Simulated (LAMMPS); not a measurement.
MD from the crystal across the composition of HfO2 (fluorite) with a share x of Hf sites Yb and one oxygen vacancy for every two Yb, which keeps the cell neutral; all at 1000 K and zero pressure.

Level of theory: classical MD, Buckingham potential of Lewis and Catlow, J. Phys. C 18, 1149 (1985), first set, used with rigid ions (no shells), PPPM sums, short-range terms cut at 10 Å, modified for these runs by an r^-4 repulsive force inside the short-range force's maximum; code LAMMPS.

```
x                       volume                                                 state                   enthalpy  T (K)
----  ------------------------  ----------------------------------------------------  -------------------------  -----
0.08  11.4899 ± 0.0010 Å³/atom  slow or partial motion within 100 ps, no clear phase  -36.0525 ± 0.0005 eV/atom   1000
0.16    11.732 ± 0.002 Å³/atom  slow or partial motion within 100 ps, no clear phase  -35.4014 ± 0.0007 eV/atom   1000
0.3     12.148 ± 0.002 Å³/atom  slow or partial motion within 100 ps, no clear phase  -34.1875 ± 0.0009 eV/atom   1000
```

Caution: the potential ionic pair potential lewis1985a is fitted to static crystal properties with a polarisable anion, which is rigid here.

Caution: the random arrangement on this lattice is imposed, and need not be a phase that exists in equilibrium.

States go by the mean squared displacement: a species diffuses where it passes 1.5 Å², still rises and gives D over 1e-6 cm²/s; a crystal has left its structure where atoms lie 0.35 Å off their sites on average or a cubic box changes its shape by 3 %, or the axial ratios of another lie 8 % off the starting cell's, which the potential's own relaxation can also do. "No clear phase" means only that these rules don't settle the state: in all three runs the cations keep their fcc lattice, with twelve cation neighbours each, so none has melted.

Enthalpies count from separated ions, and both they and the volumes are per atom present, so they also change because oxygen is removed as x rises.

Uncertainties are statistical and leave out the potential's own error.
